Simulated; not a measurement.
Pressure series in SiC

Take SiC (space group P6_3mc, No. 186; a = 3.0585 Å, c = 10.0120 Å) as the base.

Cell and atoms are relaxed at each pressure.

Level of theory: LDA/PAW, no spin-orbit coupling.

```json
[
 {"change": "base", "shortest interatomic distance": "1.871 Å", "band gap": "2.18 eV"},
 {"change": "pressure −2 GPa", "shortest interatomic distance": "1.877 Å", "band gap": "2.18 eV"},
 {"change": "pressure −1 GPa", "shortest interatomic distance": "…", "band gap": "2.18 eV"},
 {"change": "pressure 0.9 GPa", "shortest interatomic distance": "1.869 Å", "band gap": "2.18 eV"},
 {"change": "pressure 2.1 GPa", "shortest interatomic distance": "1.866 Å", "band gap": "2.19 eV"},
 {"change": "pressure 4.5 GPa", "shortest interatomic distance": "1.860 Å", "band gap": "2.19 eV"},
 {"change": "pressure 9 GPa", "shortest interatomic distance": "1.849 Å", "band gap": "2.19 eV"},
 {"change": "pressure 15 GPa", "shortest interatomic distance": "1.835 Å", "band gap": "2.19 eV"},
 {"change": "pressure 30 GPa", "shortest interatomic distance": "1.806 Å", "band gap": "2.20 eV"}
]
```

Problem. Complete the table.

Solution. 
- pressure −1 GPa, shortest interatomic distance: 1.874 Å

Load acts through the strain it causes; cell and atoms are relaxed under it. Stability against distortions was not tested. Competing high-pressure phases were not computed.
